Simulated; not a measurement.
Structures of equal composition on the (100) surface of rock-salt TaC: Zr on all Ta sites of the second plane; Zr on all Ta sites of the top plane. The slabs share one bottom face, and each structure is named by its start. These are constructed structures in small cells; real faces may alloy, dewet or reconstruct in larger ones, and not all known structures of the face are among them. Slabs of six atomic planes, the Zr-bearing one included, Fermi-Dirac smearing of 0.1 eV. Bottom of the slabs: a bare face, its two planes held. Relaxed from the named starts with such symmetry as they have, on meshes of like density; energies extrapolated to zero smearing; no spin-orbit coupling, no U. Spin-polarised runs, if any, are marked in brackets, and their order is one that fits the cell; the others ran without spin.

Host crystal: rock-salt TaC, a metal or without a clear band gap (PBE).

Method: PBE (plane waves to 420 eV, PAW).

Problem. Put the candidates in order of energy per 1x1 cell, lowest first, for PBE.

Solution. Zr on all Ta sites of the second plane (0.000 eV), Zr on all Ta sites of the top plane (0.049 eV)
